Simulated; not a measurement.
Starting geometry of a relaxation of a model of amorphous Ag$_{10}$Ge$_{14}$Se$_{32}$, as a machine-learned potential (CHGNet) left it. It is a model cell: composition and starting density were chosen by hand, and all elements were melted together.

```
CELL_PARAMETERS angstrom
     11.58249     0.00000     0.00000
      0.00000    11.58249     0.00000
      0.00000     0.00000    11.58249
ATOMIC_POSITIONS crystal
  Ag 0.02887 0.13621 0.04607
  Ag 0.98854 0.68660 0.40096
  Ag 0.60613 0.04598 0.10168
  Ag 0.38032 0.60021 0.35607
  Ag 0.50438 0.03843 0.34597
  Ag 0.16990 0.29619 0.90004
  Ag 0.81779 0.83988 0.27424
  Ag 0.17165 0.23441 0.64454
  Ag 0.09705 0.49451 0.57930
  Ag 0.72657 0.00017 0.46891
  Ge 0.05921 0.45147 0.19903
  Ge 0.50836 0.33754 0.20470
  Ge 0.42297 0.59326 0.75102
  Ge 0.47377 0.63725 0.00965
  Ge 0.27715 0.20874 0.27626
  Ge 0.78517 0.40580 0.42435
  Ge 0.60852 0.69586 0.51209
  Ge 0.28571 0.91177 0.10844
  Ge 0.87494 0.21527 0.69541
  Ge 0.99712 0.84129 0.06031
  Ge 0.56794 0.11683 0.77525
  Ge 0.35411 0.27656 0.78367
  Ge 0.98220 0.80683 0.72675
  Ge 0.87086 0.55443 0.92123
  Se 0.48002 0.84083 0.06242
  Se 0.09050 0.83723 0.54782
  Se 0.97089 0.98357 0.20394
  Se 0.80642 0.69546 0.57658
  Se 0.52807 0.55203 0.19683
  Se 0.78459 0.21769 0.34456
  Se 0.88776 0.41412 0.60828
  Se 0.33523 0.43159 0.63877
  Se 0.60867 0.58441 0.85293
  Se 0.82460 0.72722 0.04415
  Se 0.86915 0.53532 0.28414
  Se 0.77717 0.85656 0.71136
  Se 0.03202 0.61617 0.79429
  Se 0.03303 0.94169 0.87787
  Se 0.20350 0.66261 0.48000
  Se 0.37553 0.08577 0.69030
  Se 0.67140 0.98999 0.89269
  Se 0.98981 0.35709 0.01944
  Se 0.44426 0.25375 0.39234
  Se 0.00236 0.10668 0.58133
  Se 0.68166 0.25287 0.13696
  Se 0.59393 0.49056 0.47712
  Se 0.61266 0.83683 0.35841
  Se 0.54008 0.29886 0.87339
  Se 0.10113 0.29727 0.33925
  Se 0.68300 0.17210 0.60794
  Se 0.45320 0.76345 0.63690
  Se 0.24513 0.06430 0.98211
  Se 0.16709 0.74139 0.12962
  Se 0.27916 0.99588 0.30331
  Se 0.33042 0.31283 0.09985
  Se 0.29580 0.59050 0.91643
```

Calculation: PBE-D3(BJ), scalar-relativistic without spin-orbit coupling, PAW (unnamed code default set, large-core Se) (plane waves to 420 eV). Sampling: one k-point at (1/4, 1/4, 1/4); Fermi-Dirac width 0.05 eV; no spin polarisation. The cell may change its volume, not its shape.

Neighbours within Ag-Ag 3.34 Å, Ag-Ge 3.18 Å, Ag-Se 3.00 Å, Ge-Ge 2.85 Å, Ge-Se 2.88 Å, Se-Se 2.76 Å count as bonded.

Problem. What does the relaxation do?

Solution. The energy falls by 95 meV/atom in 43 steps, and the largest force component goes from 1.51 to 0.018 eV/Å. The run converged. The volume changes by -8.5 %, to 1421.8 Å³ (the energy change holds a step of up to some meV/atom where a fresh plane-wave basis is taken at the new cell). Stress components of up to 0.4 GPa stay. Mean coordination at one set of cut-offs (metal atoms count anions alone where O, N, F or Cl are present): Ag 5.00 to 4.40, Ge 3.79 to 3.86, Se 2.78 to 2.94.

Problem. Which 6 atoms move most, and how (Å, apart from the cell's own change and a common shift)?

Solution. 
```json
[
 {"atom": "Ag6", "dx": "0.65", "dy": "1.66", "dz": "0.39"},
 {"atom": "Ag7", "dx": "0.88", "dy": "0.45", "dz": "1.21"},
 {"atom": "Ag4", "dx": "-1.17", "dy": "0.10", "dz": "-0.80"},
 {"atom": "Ag8", "dx": "0.88", "dy": "-0.75", "dz": "-0.53"},
 {"atom": "Ag9", "dx": "0.69", "dy": "-0.83", "dz": "-0.42"},
 {"atom": "Ag1", "dx": "-0.42", "dy": "0.61", "dz": "0.85"}
]
```
